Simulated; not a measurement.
SiC (zinc blende; 3C polytype), cell Si32C32, begun in the crystal structure, held near 10 GPa [in the run: it stayed crystalline; mean temperature 306 K (target 300 K)]; MD at a mean temperature of 306 K and a mean pressure of 9.9 GPa, 2.3 ps sampled (in preparation the cell's shape was held), k-points: Γ only, no spin polarisation or spin-orbit coupling.

Prepared at the same level. Nuclei are classical, so zero-point motion is missing. On the run's last frame a denser k-mesh moved the forces by 0.032 eV/Å rms, the static pressure by -0.27 GPa and the free energy by -64 meV/atom, which is about how far such values are converged. Warnings of the run: stress scf threshold loose, symmetry auto disabled.

Q: Give the volume per atom; density at the level the program with PBE.

A: 
The volume per atom is 10.1 Å³ and the density comes out as 3.29 g/cm³.
